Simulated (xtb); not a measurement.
xtb 6.7.1, GFN2-xTB: B(F)3(OMe2) (COC.FB(F)F), 13 atoms. The geometry is a generated start, not checked to be a minimum at this level.

```json
{
  "run_flags": "--grad",
  "method": "GFN2-xTB",
  "--acc": "1 (default)",
  "--etemp (K)": "300 (default)",
  "basis_functions": "34",
  "valence_electrons": "44"
}
```

```xyz
13

B     -0.8410    -0.5697     1.1989
F     -0.1159     0.2195     2.0149
F     -0.6047    -1.8816     1.3221
F     -2.1311    -0.2261     1.0850
C      1.1157    -0.6781    -0.5499
O     -0.2147    -0.2022    -0.3674
C     -0.3490     1.1840    -0.6703
H      1.8118    -0.1627     0.1174
H      1.1096    -1.7413    -0.3190
H      1.4062    -0.5224    -1.5904
H     -0.0902     1.3430    -1.7184
H      0.2935     1.7894    -0.0257
H     -1.3901     1.4483    -0.4971
```

One run each on 1 thread. Values of broydamp tried: 0.02, 0.05, 0.1, 0.2, 0.4 (default), 0.6, 0.8, 1.

Q: How does the count of SCC iterations change with broydamp, and where is it least?

A: Fewest SCC iterations, within one of each other: 0.4 (default) with 10, 0.6 with 10, 0.8 with 10, 1 with 10. The count rises to 17 at 0.02. All converge to one solution.

```tsv
broydamp	SCC iterations	end
0.02	17	same solution
0.05	16	same solution
0.1	15	same solution
0.2	13	same solution
0.4 (default)	10	same solution
0.6	10	same solution
0.8	10	same solution
1	10	same solution
```
